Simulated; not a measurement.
Point defects in TiGe2

Start from a 12-atom supercell of TiGe₂ (space group Fddd, No. 70; lattice vectors (0, 4.331, 4.413), (5.073, 0, 0) and (0, 4.331, -4.413) Å) at its relaxed geometry.

One neutral defect a cell, atoms relaxed at fixed cell.

Levels (PAW, earlier PAW set): PBE (420 eV, without spin-orbit coupling); r2SCAN (500 eV, no SOC).

The base cell above is that of PBE; each level relaxes its own structures.

| case | pressure, PBE | pressure, r2SCAN |
|---|---|---|
| Ti vacancy | -0.3 GPa | -0.5 GPa |
| Ca on a Ti site | 9.1 GPa | 10.1 GPa |
| Sn on a Ge site | 4.8 GPa | 5.3 GPa |

The two levels differ by at most about 1 GPa. They put the cases in the same order.

The cell is small, so the values are those of an ordered compound at a high defect concentration; dilute-limit values will differ. The final runs are not spin-polarised.
